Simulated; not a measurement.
## Several settings converged on Pt3Ti (P4mm, 4 atoms in the cell)

```
Pt3Ti
1.0
    3.93960     0.00000     0.00000
    0.00000     3.93960     0.00000
    0.00000     0.00000     3.93960
Ti Pt
1 3
Direct
  0.00000   0.00000   0.01269
  0.00000   0.50000   0.50000
  0.50000   0.00000   0.50000
  0.50000   0.50000   0.00000
```

Base method: PBE (plane waves, PAW).

Base settings: basis.ecutwfc = 420 eV; kpoints.mp_grid.grid = 8 8 8; hamiltonian.xc = pbe; hamiltonian.pseudopotentials = {kind: paw} (the program's default PAW files); scf.occupations.method = gaussian; scf.occupations.width = 0.1 eV.

The count of work is k-points × plane waves × bands × iterations; it is no time. 

**The width of Fermi-Dirac smearing**

In this ladder: kpoints.mp_grid.grid = 13 13 13; scf.occupations.method = fermi_dirac.

Narrow widths need finer meshes than wide ones, so the last steps can hold mesh noise.

Only quantities that move along the ladder and can be compared are tabulated; pressure and forces are left out, as mesh noise rules them at narrow widths.

```csv
scf.occupations.width,free energy less the last step's (meV/atom),energy extrapolated to zero width less the last step's (meV/atom)
1 eV,-1255.73,45.00
0.5 eV,-280.13,32.04
0.3 eV,-87.26,13.11
0.2 eV,-33.09,6.23
0.1 eV,-5.18,1.20
0.05 eV,0.00,0.00
```

Widest scf.occupations.width that holds the energy extrapolated to zero width within 2 meV/atom: not settled: the last two steps still differ by 1.2 meV/atom, over half the tolerance, so the ladder does not show it.

Widest scf.occupations.width that holds the free energy within 2 meV/atom: not settled: the last two steps still differ by 5.2 meV/atom, over half the tolerance, so the ladder does not show it.

The extrapolation to zero width removes most of the smearing's effect on the energy.

**The width of Methfessel-Paxton smearing**

In this ladder: kpoints.mp_grid.grid = 13 13 13; scf.occupations.method = methfessel_paxton.

Narrow widths need finer meshes than wide ones, so the last steps can hold mesh noise.

Only quantities that move along the ladder and can be compared are tabulated; pressure and forces are left out, as mesh noise rules them at narrow widths.

```csv
scf.occupations.width,free energy less the last step's (meV/atom)
0.5 eV,12.82
0.3 eV,4.01
0.2 eV,1.03
0.1 eV,0.04
0.05 eV,0.00
```

Widest scf.occupations.width that holds the free energy within 5 meV/atom of the last step, with all finer ones: 0.3 eV; the step before is off by 13 meV/atom.

**The mesh under tetrahedron occupations**

In this ladder: scf.occupations.method = tetrahedron; scf.occupations.width = default.

Only quantities that move along the ladder and can be compared are tabulated.

```tsv
kpoints.mp_grid.grid	free energy less the last step's (meV/atom)	largest difference of a force vector from the last step's (eV/Å)	count of work / last
4 4 4	-0.92	0.026	0.020
5 5 5	0.78	0.012	0.023
7 7 7	2.05	0.002	0.049
8 8 8	0.72	0.002	0.10
10 10 10	-0.41	0.001	0.15
13 13 13	0.25	0.001	0.27
16 16 16	-0.16	0.000	0.56
20 20 20	0.00	0.000	1.0
```

Coarsest kpoints.mp_grid.grid that holds the forces within 0.01 eV/Å of the last step, with all finer ones: 7 7 7, at 0.049 of the last step's count of work; the step before is off by 0.012 eV/Å.

Coarsest kpoints.mp_grid.grid that holds the free energy within 0.5 meV/atom of the last step, with all finer ones: 10 10 10, at 0.15 of the last step's count of work; the step before is off by 0.72 meV/atom.

On the base run: the starting cell has typed, rounded lattice constants, without a prior relaxation at this level. Its lattice was rescaled by up to half a per cent. One atom was moved a little off its site on purpose. Spin polarisation is off. The program's pressure includes its estimate of the finite-basis (Pulay) stress.

Left out of this page: 4 runs of the series outside the window shown, repeating another row's setting, or not comparable; 1 run of the series unsound by tests on forces, stress, charge or solver warnings.

Keys are those of the program.
